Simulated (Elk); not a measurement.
**Short convergence ladders for Os (P-3m1, 2 atoms in the cell)**

```xyz
2
Lattice="1.3582 -2.3524 0.0000 1.3582 2.3524 0.0000 0.0000 0.0000 4.2984" Properties=species:S:1:pos:R:3 pbc="T T T"
Os     1.3582     0.7841     1.1246
Os     1.3582    -0.7841     3.2238
```

Base method: Elk with PBE, all-electron FP-LAPW, Elk's shipped species files, default APW+lo basis.

Base settings: xctype = 20; swidth = 0.00367493 Ha; ngridk = 5 5 3; rmtscf = 0.83; maxscl = 100.

**The density cutoff**

The second cell is the first with its lattice scaled by 0.98.

The mesh stays at the base's, so the ladder's end is converged at best in this setting alone.

Only quantities that move along the ladder and can be compared are tabulated.

```csv
gmaxvr,free energy less the last step's (meV/atom),energy of the compressed cell less the first (meV/atom)
6.7 1/bohr,-0.26,160.68
7.4 1/bohr,-0.60,161.95
8.5 1/bohr,0.80,160.93
9.5 1/bohr,0.38,161.08
10.4 1/bohr,0.38,161.03
12 1/bohr,0.00,161.12
```

Coarsest gmaxvr that holds the free energy within 0.5 meV/atom: not settled: the last two steps still differ by 0.38 meV/atom, over half the tolerance, so the ladder does not show it.

Coarsest gmaxvr that holds the energy of the compressed cell less the first within 0.5 meV/atom of the last step, with all finer ones: 8.5 1/bohr; the step before is off by 0.83 meV/atom.

**The setting lmaxapw**

The mesh stays at the base's, so the ladder's end is converged at best in this setting alone.

Only quantities that move along the ladder and can be compared are tabulated.

| lmaxapw | free energy less the last step's (meV/atom) |
|---|---|
| 6 | -100.35 |
| 7 | -34.06 |
| 9 | -1.31 |
| 10 | -0.16 |
| 12 | -0.03 |
| 14 | 0.00 |

Coarsest lmaxapw that holds the free energy within 5 meV/atom of the last step, with all finer ones: 9; the step before is off by 34 meV/atom.

On the base run: the starting cell has typed, rounded lattice constants, without a prior relaxation at this level. Its lattice was rescaled by up to half a per cent. One atom was moved a little off its site on purpose. Spin polarisation is off. Values depend on the basis (sphere radii, cutoffs, local orbitals), which need not be converged. Without a gap this mesh is coarse (it stands for a supercell whose shortest vector is 13 Å).

Left out of this page: 3 runs of the series failed or unconverged.
